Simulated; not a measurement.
**Energy of NbSi2 (space group No. 140) less that of NbSi2 (space group No. 180), by level of theory**

The No. 140 phase is a hypothetical cell of the Al2Cu type; the No. 180 phase has the CrSi2 type. No measured value is used here.

| level (code) | value (meV/atom) |
|---|---|
| PBE | (withheld) |
| PBEsol | 587 |
| PBE-D3(BJ) | 625 |

### Question
Complete the blanks.

### Answer

- PBE, value (meV/atom): 552

Each level is taken at its own relaxed cell. The program's density-functional and Hartree–Fock values are scalar-relativistic unless marked +SOC, with PAW data made under PBE.
